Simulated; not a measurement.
The parent structure is SiS2 (space group I-42d, No. 122; a = 5.556 Å, c = 8.694 Å). Axes: x, y, z lie along a, b, c of the conventional cell.

Level of theory: r2SCAN, without spin-orbit coupling, earlier PAW set.

Base values:

```
Property    Result
--------  --------
Band gap   3.54 eV
Pressure  0.00 GPa
```

Modification: strain tensor (xx, yy, zz, yz, xz, xy) = (−1.69, −0.01, +1.66, −0.94, +0.19, +1.77) %, atoms relaxed at fixed cell.

Task: What happens to the band gap?

Result: The band gap decreases by 0.04 eV, from 3.54 eV to 3.50 eV.

Task: What does the calculation give for the pressure after the change?

Result: The pressure (mean of the normal stresses, compression positive) goes from zero to -0.10 GPa.

Task: What happens to the energy relative to the base?

Result: The energy rises by 3.5 meV/atom.

Whether these cells are dynamically stable was not tested.
